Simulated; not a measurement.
The parent structure is SrO in the rock salt structure (space group Fm-3m, No. 225).

```yaml
crystal:
  lattice:
    - [0.00000, 2.59746, 2.59746]
    - [2.59746, 0.00000, 2.59746]
    - [2.59746, 2.59746, 0.00000]
  atoms:
    - { symbol: Sr, position: [0.00000, 0.00000, 0.00000] }
    - { symbol: O, position: [0.50000, 0.50000, 0.50000] }
```

Cartesian axes are those of the cell as printed.

Method: DFT with PBE, PAW potentials and a 420 eV plane-wave cutoff, spin-orbit coupling left out.

Before the change:

* **Band gap**: 3.33 eV

Now apply this change: biaxial strain −2.08 %, plane normal [111], relaxed out of plane (Cartesian); in-plane vectors clamped, the third vector and the atoms free.

Q: Predict the new band gap.

A: The band gap drops by 0.05 eV (3.33 eV → 3.28 eV).

Q: What happens to the in-plane stress?

A: The mean in-plane stress (compression positive) is +3.9 GPa.

Whether these cells are dynamically stable was not tested.
